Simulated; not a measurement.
## BN, response to strain

The parent structure is BN in the h-BN type structure (space group P6_3/mmc, No. 194; a = 2.506 Å, c = 6.616 Å; layered, stacked along the Cartesian z axis). Axes: x lies along a and z along c of the hexagonal cell.

Strains are applied to the cell and any free atomic positions relax; under stress the whole cell relaxes.

The values are results of PBE-D3(BJ) (plane waves to 420 eV, PAW, no spin-orbit coupling), earlier PAW set, not measurements.

Notes on the quantities. energy relative to the base: free energy F.

```csv
change,energy relative to the base,gap character,smallest direct gap
base,0 meV/atom,–,4.64 eV
uniaxial strain ε_xx = −0.88 %,+1.9 meV/atom,"indirect, k = (0.400, 0.267, 0) in the run's primitive reciprocal basis → Y",4.67 eV
uniaxial strain ε_yy = −0.84 %,+1.8 meV/atom,"indirect, k = (0.267, 1/3, 0) in the run's primitive reciprocal basis → S",4.67 eV
"uniaxial stress, 8 GPa compression along x",+2.1 meV/atom,"indirect, k = (0.400, 0.267, 0) in the run's primitive reciprocal basis → Y",4.66 eV
```

Stability under load was not tested beyond the relaxation. Labels are those of the standard path for the cell's own space group.

The program is a first-principles code.
